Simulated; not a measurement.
A periodic cell of Hf (hcp) whose third vector is tilted, so that it holds one planar fault; atoms relaxed along the normal.

```yaml
crystal:
  lattice:
    - [3.20416, 0.00000, 0.00000]
    - [1.60208, 5.78153, 0.00000]
    - [0.00000, -2.20941, 14.60631]
  atoms:
    - { symbol: Hf, position: [0.51662, 0.96675, 0.91300] }
    - { symbol: Hf, position: [0.32936, 0.34128, 0.08700] }
    - { symbol: Hf, position: [0.59660, 0.80680, 0.09723] }
    - { symbol: Hf, position: [0.91485, 0.17030, 0.24238] }
    - { symbol: Hf, position: [0.17936, 0.64127, 0.26689] }
    - { symbol: Hf, position: [0.49896, 0.00208, 0.40499] }
    - { symbol: Hf, position: [0.76315, 0.47371, 0.43120] }
    - { symbol: Hf, position: [0.08284, 0.83433, 0.56880] }
    - { symbol: Hf, position: [0.34702, 0.30595, 0.59501] }
    - { symbol: Hf, position: [0.66662, 0.66676, 0.73311] }
    - { symbol: Hf, position: [0.93113, 0.13773, 0.75762] }
    - { symbol: Hf, position: [0.24938, 0.50124, 0.90277] }
```

k-points: Γ-centred 13×7×3 mesh; occupations: Fermi-Dirac, 0.10 eV; spin polarisation not allowed. No spin-orbit coupling.

By how much is the crystal slipped, and what fault energy does PBE give against the unslipped cell?

On the pyramidal I {10-11} plane the upper crystal moved by 6/12 of 1/3<11-20>, a shift of (1.60, 0.00) Å; the fault energy is 867 mJ/m² at the held height of the stack.
